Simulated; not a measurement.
## Several settings converged on a (110) slab of CoAl (cut from a parent of space group no. 221; 10 atoms in the cell)

```
CELL_PARAMETERS angstrom
      2.85142     0.00000     0.00000
      0.00000     4.03252     0.00000
      0.00000     0.00000    22.06500
ATOMIC_POSITIONS crystal
  Al 0.50000 0.25000 0.31724
  Co 0.00000 0.75000 0.31724
  Al 0.50000 0.75000 0.40862
  Co 0.00000 0.25000 0.40862
  Al 0.50000 0.25000 0.50000
  Co 0.00000 0.75000 0.50000
  Al 0.50000 0.75000 0.59137
  Co 0.00000 0.25000 0.59137
  Al 0.50000 0.25000 0.68276
  Co 0.00000 0.75000 0.68276
```

Base method: PBEsol, default PAW files made with PBE (plane waves).

Base settings: basis.ecutwfc = 30.9 Ry; kpoints.mp_grid.grid = 9 7 1; hamiltonian.xc = pbesol; hamiltonian.pseudopotentials = {kind: paw} (the program's default PAW files); scf.occupations.method = gaussian; scf.occupations.width = 0.0073 Ry.

The count of work is k-points × plane waves × bands × iterations; it is no time. Core times come from one kind of shared machine, to one figure; runs under 30 s give none.

**The vacuum**

The mesh stays at the base's, so the ladder's end is converged at best in this setting alone.

Only quantities that move along the ladder and can be compared are tabulated.

```csv
vacuum between outermost atoms (Å),free energy less the last step's (meV/atom),largest difference of a force vector from the last step's (eV/Å),count of work / last
3.0,-124.51,0.980,0.24
4.0,-37.21,0.362,0.29
5.0,-5.89,0.045,0.34
6.0,-0.61,0.009,0.37
7.0,-0.08,0.003,0.40
8.0,-0.02,0.001,0.43
10.0,0.00,0.000,0.48
12.0,0.00,0.000,0.53
14.0,0.00,0.000,0.58
17.0,0.00,0.000,0.66
20.0,0.00,0.000,0.74
25.0,0.00,0.000,0.87
30.0,0.00,0.000,1.0
```

Smallest vacuum between outermost atoms (Å) that holds the forces within 0.02 eV/Å of the last step, with all finer ones: 6.0, at 0.37 of the last step's count of work; the step before is off by 0.045 eV/Å.

Smallest vacuum between outermost atoms (Å) that holds the free energy within 1 meV/atom of the last step, with all finer ones: 6.0, at 0.37 of the last step's count of work; the step before is off by 5.9 meV/atom.

**The plane-wave cutoff**

The mesh stays at the base's, so the ladder's end is converged at best in this setting alone.

Only quantities that move along the ladder and can be compared are tabulated.

```tsv
basis.ecutwfc	free energy less the last step's (meV/atom)	largest difference of a force vector from the last step's (eV/Å)	count of work / last
15.4 Ry	7977.07	1.243	0.16
18.4 Ry	2038.03	0.180	0.19
21.7 Ry	396.12	0.066	0.24
26.1 Ry	22.55	0.012	0.28
30.9 Ry	1.94	0.000	0.35
37.1 Ry	0.90	0.000	0.46
46.3 Ry	0.37	0.000	0.65
61.7 Ry	0.00	0.000	1.0
```

Coarsest basis.ecutwfc that holds the forces within 0.01 eV/Å of the last step, with all finer ones: 30.9 Ry, at 0.35 of the last step's count of work; the step before is off by 0.012 eV/Å.

Coarsest basis.ecutwfc that holds the free energy within 5 meV/atom of the last step, with all finer ones: 30.9 Ry, at 0.35 of the last step's count of work; the step before is off by 23 meV/atom.

**The depth of the slab**

On the (110) slab of CoAl (cut from a parent of space group no. 221; 2 atoms in the cell), and deeper slabs.

Surface energy = (E_slab − N e_bulk)/2A, with e_bulk from the bulk crystal on its finest mesh (364 k-points); errors per atom of slab and bulk, whose meshes differ, grow with N. The bulk cell stands at -5.5 GPa at this level, so the slab is strained in the plane.

The mesh stays at the base's, so the ladder's end is converged at best in this setting alone.

Only quantities that move along the ladder and can be compared are tabulated.

```tsv
atoms	unrelaxed surface energy (J/m²)	count of work / last	core time / last (rough)
2	2.477	0.020	–
4	2.588	0.039	–
6	2.537	0.066	–
8	2.531	0.11	–
10	2.536	0.17	–
14	2.522	0.27	–
16	2.524	0.40	–
18	2.528	0.48	0.5
22	2.524	0.72	0.7
28	2.526	1.0	1
```

Smallest size that holds the unrelaxed surface energy within 0.02 J/m² of the last step, with all finer ones: 6, at 0.066 of the last step's count of work; the step before is off by 0.061 J/m².

On the base run: the starting cell has typed, rounded lattice constants, without a prior relaxation at this level. The slab is cut from that crystal, and its faces are unrelaxed. Its lattice was rescaled by up to half a per cent. Spin polarisation is off.

Left out of this page: 1 run of the series outside the window shown, repeating another row's setting, or not comparable.

Keys are those of the program.
